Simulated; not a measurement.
CdS: tensor shear ε_xy = −0.95 %

Base system: CdS in the zinc blende structure (space group F-43m, No. 216; a = 5.9266 Å). Axes: x, y, z lie along the cube axes.

Modification: tensor shear ε_xy = −0.95 % (engineering shear γ = -0.0190); the atoms relax in the strained cell.

All numbers come from PBE (plane waves to 420 eV, PAW, spin-orbit coupling left out). Γ-centred 10×10×10 mesh, Fermi–Dirac width 0.05 eV.

| quantity | base | changed | shift |
|---|---|---|---|
| volume per atom | 26.02 Å³ | 26.02 Å³ | 0.00 Å³ |
| space group | F-43m (No. 216) | Imm2 (No. 44) | – |
| shortest interatomic distance | 2.566 Å | 2.564 Å | -0.0027 Å |
| energy relative to the base (free energy F) | 0 meV/atom | +0.8 meV/atom | +0.8 meV/atom |
| pressure (mean of the normal stresses, compression positive) | 0.0 kbar | 0.0 kbar | 0.0 kbar |
| band gap | 1.04 eV | 1.00 eV | -0.04 eV |
| gap character | direct at Γ | direct at Γ | – |
| electron mass | 0.12 mₑ (at Γ) | 0.12 mₑ (at Γ) | – |
| valence-band top at Γ (three highest levels, from the VBM) | 0.00, 0.00, 0.00 eV | 0.00, -0.04, -0.07 eV | – |
| largest internal atomic displacement | – | 0.012 Å | – |
| stress (xx, yy, zz, yz, xz, xy; compression positive) | – | (0.00, 0.00, 0.00, 0.00, 0.00, 0.49) GPa | – |

Masses are band curvatures over ±0.01 Å⁻¹ around the edge. No phonon test of stability was made. Labels are those of the standard path for the cell's own space group.

The program is a first-principles code.
